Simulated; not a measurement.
The reference is WSe2 (space group P6_3/mmc, No. 194; layered, stacked along the Cartesian z axis).

```xyz
6
Lattice="3.2790 0.0000 0.0000 -1.6395 2.8397 0.0000 0.0000 0.0000 12.7862" Properties=species:S:1:pos:R:3 pbc="T T T"
W      1.6395     0.9466     9.5897
W      0.0000     1.8932     3.1966
Se     1.6395     0.9466     4.8808
Se     0.0000     1.8932    11.2739
Se     0.0000     1.8932     7.9054
Se     1.6395     0.9466     1.5123
```

Cartesian axes are those of the cell as printed.

Level of theory: PBE-D3(BJ) (PAW, scalar-relativistic without spin-orbit coupling).

Strains are applied to the cell and any free atomic positions relax.

One change was made to it. Results:

```json
[
 {"quantity": "hole mass", "base": "1.3 mₑ along c, 0.70 mₑ across (at Γ)", "after": "0.93 mₑ along x, 0.68 mₑ along y, 1.2 mₑ along z (at Γ)"},
 {"quantity": "energy relative to the base (free energy F)", "base": "0 meV/atom", "after": "+7.7 meV/atom"},
 {"quantity": "smallest direct gap", "base": "1.57 eV", "after": "1.72 eV"}
]
```

**Question.** Which of these changes matches the shifts?
A) uniaxial strain ε_xx = −2.40 %
B) uniaxial strain ε_xx = −3.00 %
C) uniaxial strain ε_xx = −1.20 %
D) uniaxial strain ε_xx = −0.60 %

**Answer.** A, uniaxial strain ε_xx = −2.40 %. For comparison, the energy relative to the base in the other runs: uniaxial strain ε_xx = −0.60 % gives +0.5 meV/atom; uniaxial strain ε_xx = −1.20 % gives +1.9 meV/atom; uniaxial strain ε_xx = −3.00 % gives +12 meV/atom.

Spin-orbit coupling, missing from the scalar runs, can matter with W. Effective masses come from finite differences of ±0.01 Å⁻¹. Stability against distortions was not tested.
